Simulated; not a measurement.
Base system: Mg in the hcp (Mg type) structure (space group P6_3/mmc, No. 194; a = 3.167 Å, c = 5.189 Å).

Calculations: PBEsol (plane waves to 420 eV, PAW, no SOC), all on a 17×17×9 k-mesh. The cell's shape is not converged with the mesh: 12×12×7 gives a = 3.191 Å and c = 5.102 Å for the base, so only differences at equal mesh are meaningful.

One change was made to it. Results:

| quantity | base | after |
|---|---|---|
| shortest interatomic distance | 3.167 Å | 3.196 Å |

Which of these changes matches the shift?
(A) pressure 22.5 GPa
(B) pressure −2 GPa
(C) pressure 9 GPa
(D) pressure −1 GPa

D, pressure −1 GPa. For comparison, the shortest interatomic distance in the other runs: pressure −2 GPa gives 3.229 Å; pressure 9 GPa gives 2.992 Å; pressure 22.5 GPa gives 2.844 Å.

Load acts through the strain it causes; cell and atoms are relaxed under it. Stability against distortions was not tested. Competing high-pressure phases were not computed.

The program is a first-principles code.
